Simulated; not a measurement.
Start from PbTe in the rock salt structure (space group Fm-3m, No. 225; a = 6.534 Å).

The other end (x = 1) is PbS in the rock salt structure (space group Fm-3m, No. 225): 26.66 Å³/atom, gap 0.69 eV.

Calculations: r2SCAN, spin-orbit coupling left out.

For the base:

* **Band gap**: 1.09 eV

One thing is altered: S replaces 25.0 % of the Te, ordered in a cell of 8 atoms (starting symmetry C2/m) and fully relaxed.

Starting cell:

```yaml
crystal:
  lattice:
    - [0.00000, -3.20166, -3.20166]
    - [-3.20166, -3.20166, 6.40333]
    - [-6.40333, 3.20166, -3.20166]
  atoms:
    - { symbol: S, position: [0.00000, 0.00000, 0.00000] }
    - { symbol: Te, position: [0.50000, 0.00000, 0.50000] }
    - { symbol: Te, position: [0.75000, 0.50000, 0.25000] }
    - { symbol: Te, position: [0.25000, 0.50000, 0.75000] }
    - { symbol: Pb, position: [0.87500, 0.75000, 0.62500] }
    - { symbol: Pb, position: [0.37500, 0.75000, 0.12500] }
    - { symbol: Pb, position: [0.62500, 0.25000, 0.87500] }
    - { symbol: Pb, position: [0.12500, 0.25000, 0.37500] }
```

Estimate the effect on the band gap.

The band gap decreases by 0.085 eV to 1.00 eV.

Predict the new valence-band top at Γ.

The valence-band top at Γ (three highest levels, from the VBM) comes out as 0.00, -0.86, -0.88 eV.

How does this affect the mixing energy?

The mixing energy amounts to +23 meV/atom.

How does this affect the gap character?

The gap character (in this cell's own zone, which can be folded) comes out as indirect, Γ → L₂.

These are small ordered cells, not random alloys; other orderings at the same x differ. With Pb and Te present, leaving out spin-orbit coupling can change the band edges. Stability against distortions was not tested. Labels are those of the standard path for the cell's own space group.
